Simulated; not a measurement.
# What pressure 10 GPa does to V3Ga

Base system: V$_{3}$Ga in the A15 (Cr3Si type) structure (space group Pm-3n, No. 223; a = 4.723 Å; a cell from a computed database, its experimental status unchecked).

One thing is altered: cell and atoms relaxed at a pressure of 10 GPa.

Method: plane-wave PAW DFT at the PBEsol level (unnamed code 420 eV), no spin-orbit coupling. Γ-centred 10×10×10 mesh, Fermi–Dirac width 0.05 eV.

| quantity | base | changed | shift |
|---|---|---|---|
| volume per atom | 13.17 Å³ | 12.54 Å³ | -0.63 Å³ |
| density | 7.02 g/cm³ | 7.37 g/cm³ | +0.35 g/cm³ |
| lattice parameter a | 4.723 Å | 4.646 Å | -0.0762 Å |
| shortest interatomic distance | 2.361 Å | 2.323 Å | -0.038 Å |
| enthalpy H = E + PV relative to the base's energy | – | +0.80 eV/atom | – |
| band gap | zero | zero | – |

Final structure:

```
V3Ga
1.0
    4.64638     0.00000     0.00000
    0.00000     4.64638     0.00000
    0.00000     0.00000     4.64638
V Ga
6 2
Direct
  0.50000   0.25000   0.00000
  0.50000   0.75000   0.00000
  0.25000   0.00000   0.50000
  0.75000   0.00000   0.50000
  0.00000   0.50000   0.25000
  0.00000   0.50000   0.75000
  0.50000   0.50000   0.50000
  0.00000   0.00000   0.00000
```

Cost of the whole job for the changed cell (relaxation, final SCF and bands): very roughly 90 core-seconds.

Load acts through the strain it causes; cell and atoms are relaxed under it. Whether these cells are dynamically stable was not tested. Competing high-pressure phases were not computed. Seeded moments were not kept for the base. All final runs are without spin polarisation. V3Ga has a high density of states at the Fermi level and may be magnetic at this level.
